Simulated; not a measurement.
Li on the 1x1 (100) surface of rock-salt MgO (cut with top plane Mg + O), one in a 2x2 cell, energies for each (36.2 Å²). Energies are against an atom of bcc Li, without zero-point or thermal terms; each row is named by its start.

Host crystal: rock-salt MgO, with a band gap (PBE, scalar-relativistic without spin-orbit coupling).

Calculation: PBE (plane waves to 420 eV, PAW).

Set-up: 33 atoms, 6.4 Å thick at the start under the adsorbate (thin: gaps and levels are the slab's own); mesh 3x3x1; 0.01 eV smearing; dipole correction on; 16 atoms held, the rest relaxed; each run with such symmetry as its start has; spin-polarised, no spin-orbit, no U, no dispersion correction.

A negative adsorption energy means that the adsorbate is more stable on the surface than in its reference. Starts that drift may end in the same place. Heights count from the host atoms within 0.3 Å of the top one. Moments of ungapped slabs depend on the mesh.

| starting site | E_ads (eV) | height (Å) | nearest host atom (Å) | change of the vacuum step (eV) | lateral drift (Å) | moment (μB) |
|---|---|---|---|---|---|---|
| top O | 0.90 | 2.07 | O 1.86 | 1.25 | 0.0 | 0.1 |
| top Mg | 1.47 | 3.27 | Mg 3.31 | 0.05 | 0.0 | 1.0 |
| hollow Mg-Mg-O-O | 1.38 | 2.09 | O 2.45 | 1.24 | 0.0 | 0.1 |
| bridge Mg-O (span 2.1 Å) | 0.90 | 2.07 | O 1.85 | 1.25 | 1.1 | 0.1 |
